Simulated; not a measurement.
# DMZ on Si(100)-2x1:H

The slab is Si(100) 2x1 dimer surface, one row of 4 dimers, 5 layers, bottom layer H-capped and fixed, every top atom capped by H; cell 7.7 x 15.3 Å; about 5 Å thick over the host's atoms, 24 atoms held; the lower dihydride is canted and the layers over it are shifted sideways by a few tenths of an Å, alike in all states. Calculation: PBE-D3(BJ) (plane waves to 420 eV, PAW). k mesh 2 x 1 x 1. The slab states were run without spin polarisation. No Hubbard U. Results hold for this slab, coverage and mesh. Barriers come from a climbing-image nudged elastic band between relaxed ends, or a saddle search from its top (force threshold 0.05 eV/Å), without zero-point or thermal terms. A partial Hessian shows a single imaginary mode at some tops; for the others the saddle order is not shown. The ends were relaxed from one prepared geometry each.

1. DMZ exchanges a ligand with a surface Si-H group and alkane forms: barrier 1.35 eV forward and 2.08 eV back, reaction energy -0.73 eV; a partial Hessian at the top does not show a single clear imaginary mode, so the order of the point is not shown. The reagent first adsorbs with -0.39 eV.
2. DMZ swaps a ligand for the surface H: the ligand goes to Si, H to Zn: the path holds the step and a further gradual relaxation: its top lies 1.35 eV over the relaxed start, the energy is near +0.04 eV before the rise and +0.09 eV after the fall, and the fully relaxed end lies at -0.04 eV (the top comes from a saddle search, the energies along the path from an unfinished band).
3. The surface fragment of DMZ exchanges a second ligand with a neighbouring Si-H group, starting from the surface left by an earlier step (DMZ exchanges a ligand with a surface Si-H group and alkane forms), after CH4 has left: the path is no single step: it dips on the way, to +0.46 eV against the start (images of the band, not relaxed states; only the highest image climbs, so other tops are lower bounds), and its highest point lies 1.75 eV over the start, 1.75 eV over the lowest state before it and 1.29 eV over the lowest state after it; reaction energy between the relaxed ends +1.11 eV (the top comes from a saddle search, the energies along the path from an unfinished band). Moving CH4 into the gas changes the energy by +0.15 eV.

Sign convention: final minus initial. Adsorption energies are against the free molecule and the surface state that the step starts from.

Here DMZ is dimethylzinc.
